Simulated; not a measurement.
# BaTiO3: carrier doping

Consider BaTiO₃ (space group Amm2, No. 38).

```
BaTiO3
1.0
    3.94969     0.00000     0.00000
    0.00000     2.82856     2.83888
    0.00000    -2.82856     2.83888
Ba Ti O
1 1 3
Direct
  0.00000   0.00368   0.00368
  0.50000   0.51649   0.51649
  0.50000   0.98139   0.49030
  0.50000   0.49030   0.98139
  0.00000   0.48803   0.48803
```

Carriers are added at fixed cell with a uniform background, and the atoms are relaxed. With 5.0×10^21 electrons per cm³ or more they relax to a non-polar structure (Cmmm); the Fermi–Dirac width is that of 300 K.

Computed with PBEsol, PAW, 420 eV (no SOC).

Notes on the quantities. Fermi level from band edge: Fermi level relative to the doped band's edge (positive inside the band; to 0.05 eV).

| case | gap character | Fermi level from band edge | gap between the host's bands | largest internal atomic displacement |
|---|---|---|---|---|
| undoped | indirect, E₀ → Γ | – | 2.15 eV | – |
| electrons 2.0×10^21 cm⁻³ | indirect, A₀ → Γ | +0.20 eV | 1.96 eV | 0.083 Å |
| electrons 5.0×10^21 cm⁻³ | indirect, E₀ → Γ | +0.40 eV | 2.14 eV | 0.116 Å |
| electrons 1.0×10^22 cm⁻³ | indirect, A₀ → Γ | +0.70 eV | 2.52 eV | 0.116 Å |
| electrons 2.0×10^22 cm⁻³ | direct at Γ | +1.15 eV | 3.13 eV | 0.116 Å |
| holes 2.0×10^21 cm⁻³ | indirect, A₀ → Γ | +0.10 eV | 2.20 eV | under 0.01 Å |
| holes 5.0×10^21 cm⁻³ | indirect, E₀ → Γ | +0.15 eV | 2.22 eV | 0.013 Å |
| holes 1.0×10^22 cm⁻³ | indirect, E₀ → Γ | +0.25 eV | 2.24 eV | 0.037 Å |
| holes 2.0×10^22 cm⁻³ | indirect, E₀ → Γ | +0.35 eV | 2.26 eV | 0.113 Å |

Carriers are added with a uniform compensating background; total energy and stress of such cells depend on the potential's zero and are not compared; many-body gap narrowing is missing at this level. Whether these cells are dynamically stable was not tested. The final runs are not spin-polarised. This is not the structure that BaTiO3 has at room temperature and ambient pressure. E₀ and A₀ are equivalent by symmetry and have the same levels, so a change between these two labels is no shift of the valence band edge.
